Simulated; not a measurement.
Band offset of MgO/AlN (001) on AlN by the potential line-up, from a (001) superlattice of 6 layers of MgO and 6 of AlN (both in the rock salt type), in-plane lattice that of AlN; the cell holds Mg6O6Al6N6 (AlN held in this type, which need not be the stable form). Offsets are the edge of AlN less that of MgO.

Values marked by level come from PBE (plane waves to 420 eV, PAW); HSE06 (plane waves to 420 eV, PAW). Geometries and values that name no level are of the first. No spin–orbit coupling; PBE gaps are too small against experiment. Its k-point mesh 8×8×1, Fermi–Dirac width 0.01 eV. HSE06 ran on meshes of its own (7×7×5); its edges and gaps are taken over the mesh and over extra points off it, mostly where PBE has its edges.

| quantity (eV) | MgO | AlN |
|---|---|---|
| valence edge over the bulk's mean potential (HSE06) | 4.236 | 5.926 |
| conduction edge over the same (HSE06) | 10.836 | 11.731 |

In the superlattice the mean electrostatic potential energy in AlN lies +0.829 eV against that in MgO (PBE).

**Question.** Work out the offsets and the type of alignment.

**Answer.** Valence: 5.926 − (4.236) + (+0.829) = +2.52 eV. Conduction: 11.731 − (10.836) + (+0.829) = +1.72 eV. The junction is type II (staggered).
